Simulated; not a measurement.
Defect migration in orthorhombic SrSnO3: O vacancy, charge state +2. The step: one O atom jumps into the vacancy from a nearby O site; the atom moves 2.65 Å along (-0.25, 0.26, 0.11) of the unit cell; the moving atom starts with neighbours Sn at 2.05, Sn at 2.14; Sr at 2.64 Å and ends with Sn at 2.05, Sn at 2.16; Sr at 2.51, Sr at 2.63 Å. A PBE band (plane-wave PAW, one k-point at (0.250, 0.250, 0.250), 80 host sites, 87 SCF runs with any check of the saddle's order, static, no finite-size correction) gives a forward barrier of 0.52 eV. The program found a first-order saddle point. The charge state is imposed; whether it is stable for some Fermi level was not computed. Forms of the defect that were not tried may lie lower. The start lies 0.084 eV above the lowest site run (PBE).

Single points at the band's start and saddle point can refine it. Rough cost of one point, in units of the band's mean SCF on the same machine:

```tsv
Level	Cost of one point
PBE, a 2×2×2 k-point mesh shifted by half a step	about 3
r2SCAN at 500 eV, one k-point at (0.250, 0.250, 0.250)	under 2
```

**Question.** Which of these move the barrier by more than 0.1 eV, and how far does each move it?

**Answer.** Not one does. PBE, a 2×2×2 k-point mesh shifted by half a step: 0.00 eV; r2SCAN at 500 eV, one k-point at (0.250, 0.250, 0.250): +0.03 eV. Each functional is compared with PBE at the same k-points.

The program is an electronic-structure code.
